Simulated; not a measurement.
**K2S: response to strain**

Start from K2S in the anti-fluorite structure (space group Fm-3m, No. 225; a = 7.462 Å). Axes: x, y, z lie along the cube axes.

Strains are applied to the cell and any free atomic positions relax; under biaxial strain the out-of-plane vector relaxes too.

All numbers come from plane-wave PAW DFT at the PBE level (unnamed code 420 eV), no SOC.

| biaxial strain, plane normal [001], relaxed out of plane (%) | out-of-plane strain (%) |
|---|---|
| -3 | 1.95 |
| -2.5 | 1.61 |
| -2 | 1.28 |
| -1.5 | ? |
| -1 | 0.64 |
| -0.5 | 0.33 |
| 0 | 0.00 |

Problem. Fit ε⊥ = −νε + γε² (strains in %) to the rows shown and predict the withheld row.

Solution. Least squares on the printed values gives ν = 0.63 (the biaxial Poisson response) and γ = 0.005 (largest residual 0.01 %); this predicts 0.96 %, and the run gives 0.96 %, in agreement.

Stability against distortions was not tested.
